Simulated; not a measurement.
# TiSi2 under a change: Si → S

Take TiSi$_{2}$ (space group Cmcm, No. 63; a = 3.515 Å, b = 13.348 Å, c = 3.557 Å) as the base.

Now apply this change: S takes the place of Si on all its sites, then cell and atoms are relaxed.

Calculations: PBEsol, PAW, 420 eV (no SOC). Settings: 15×15×11 k-points, 0.05 eV Fermi–Dirac smearing, for the changed cell.

| quantity | base | changed | shift |
|---|---|---|---|
| density | 4.14 g/cm³ | 4.28 g/cm³ | +0.14 g/cm³ |
| space group | Cmcm (No. 63) | Cmcm (No. 63) | – |
| shortest interatomic distance | 2.394 Å | 2.466 Å | +0.072 Å |
| band gap | zero | zero | – |

Final structure:

```
CELL_PARAMETERS angstrom
      1.62502    -6.07618     0.00000
      1.62502     6.07618     0.00000
      0.00000     0.00000     4.39957
ATOMIC_POSITIONS crystal
  S  0.94612 0.05388 0.25000
  S  0.05388 0.94612 0.75000
  S  0.26663 0.73337 0.25000
  S  0.73337 0.26663 0.75000
  Ti 0.61400 0.38600 0.25000
  Ti 0.38600 0.61400 0.75000
```

Stability against distortions was not tested. As relaxed here, TiS2 is a hypothetical phase, not in the database extracts checked. All final runs are without spin polarisation. TiS2 changed shape or symmetry markedly on relaxing and may have left the parent's structure type. TiS2 has a high density of states at the Fermi level and may be magnetic at this level.
